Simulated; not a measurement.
Start of a relaxation of Ti (body-centred cubic start, 16-atom cell) (held in this type by symmetry, stable or not):

```xyz
16
Lattice="1.6258 -4.8775 -4.8775 4.8775 1.6258 4.8775 -4.8775 -4.8775 1.6258" Properties=species:S:1:pos:R:3 pbc="T T T"
Ti    -1.6258    -8.1291    -1.6258
Ti     0.0000    -6.5033    -3.2516
Ti    -3.2516    -6.5033     0.0000
Ti    -1.6258    -4.8775    -1.6258
Ti     0.0000    -6.5033     0.0000
Ti     1.6258    -4.8775    -1.6258
Ti    -1.6258    -4.8775     1.6258
Ti     0.0000    -3.2516     0.0000
Ti     1.6258    -4.8775     1.6258
Ti     3.2516    -3.2516     0.0000
Ti     0.0000     0.0000     0.0000
Ti     0.0000    -3.2516     3.2516
Ti     1.6258    -1.6258     1.6258
Ti     4.8775    -1.6258     1.6258
Ti     1.6258    -1.6258     4.8775
Ti     3.2516     0.0000     3.2516
```

Computed with PBE (plane waves to 420 eV, PAW). No spin–orbit coupling; the runs are not spin-polarised. Its k-point mesh 5×6×5, Fermi–Dirac width 0.05 eV.

Held fixed: nothing of the cell; free forces relaxed under 0.03 eV/Å.

### Question
What does it relax into, and how much energy is released?

### Answer
The energy falls by 0.816 eV, and the end has space group I4/mmm.

```xyz
16
Lattice="1.4630 -6.1631 -4.3636 4.3551 2.0516 4.3551 -4.3636 -6.1631 1.4630" Properties=species:S:1:pos:R:3 pbc="T T T"
Ti    -1.4492   -10.2725    -1.4492
Ti     0.0069    -8.2178    -2.9064
Ti    -2.9064    -8.2178     0.0069
Ti    -1.4503    -6.1631    -1.4503
Ti     0.0021    -8.2188     0.0021
Ti     1.4582    -6.1641    -1.4551
Ti    -1.4551    -6.1641     1.4582
Ti     0.0010    -4.1094     0.0010
Ti     1.4534    -6.1652     1.4534
Ti     2.9096    -4.1105    -0.0038
Ti     0.0000     0.0000     0.0000
Ti    -0.0038    -4.1105     2.9096
Ti     1.4524    -2.0557     1.4524
Ti     4.3609    -2.0568     1.4476
Ti     1.4476    -2.0568     4.3609
Ti     2.9037    -0.0021     2.9037
```
